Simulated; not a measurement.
Li: response to strain

Take Li in the bcc (W type) structure (space group Im-3m, No. 229; relaxed with 0.1 eV smearing) as the base.

```yaml
crystal:
  lattice:
    - [-1.71714, 1.71714, 1.71714]
    - [1.71714, -1.71714, 1.71714]
    - [1.71714, 1.71714, -1.71714]
  atoms:
    - { symbol: Li, position: [0.00000, 0.00000, 0.00000] }
```

Cartesian axes are those of the cell as printed.

Strains are applied to the cell and any free atomic positions relax; under biaxial strain the out-of-plane vector relaxes too.

Method: Kohn–Sham DFT with the PBEsol functional, run with PAW and 420 eV plane waves, without spin-orbit coupling.

| biaxial strain, plane normal [001], relaxed out of plane (%) | out-of-plane strain (%) |
|---|---|
| -3 | 6.28 |
| -2.5 | 5.10 |
| -2 | 3.99 |
| -1.5 | 2.94 |
| -1 | ? |
| -0.5 | 0.97 |
| 0 | 0.00 |

**Question.** Fit ε⊥ = −νε + γε² (strains in %) to the rows shown and predict the withheld row.

**Answer.** Least squares on the printed values gives ν = 1.83 (the biaxial Poisson response) and γ = 0.086 (largest residual 0.03 %); this predicts 1.92 %, and the run gives 1.90 %, 0.02 lower.

Stability against distortions was not tested.
